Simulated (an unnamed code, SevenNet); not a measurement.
For Al₄C₃ (R-3m, No. 166), the machine-learned potential SevenNet-l3i5 (trained on PBE and PBE+U data) gives:

| Property | Result |
|---|---|
| lattice parameter a | 3.353 Å |
| lattice parameter c | 25.143 Å |
| formation enthalpy | -0.111 eV/atom |

### Question
What does r²SCAN-D4 (PAW; the unnamed code) give for the same quantities?

### Answer

- lattice constant a: 3.328 Å (drops by 0.7 %)
- lattice parameter c: 24.880 Å (decreases by 1.0 %)
- formation enthalpy: -0.227 eV/atom (moves by -0.116 eV/atom)

For comparison: formation enthalpy -0.319 eV/atom (measured, 298 K, copied from a table, unchecked, not corrected to a static lattice; as tabulated in Wang et al. (2021), doi:10.1038/s41598-021-94550-5).

Changes are worked out from the printed values.

Unless a cell is named, each level is at its own relaxed cell (SevenNet-l3i5 11.66, r²SCAN-D4 11.37 Å³/atom).

The unnamed code's density-functional and Hartree–Fock values are scalar-relativistic unless marked +SOC, with PAW data made under PBE.
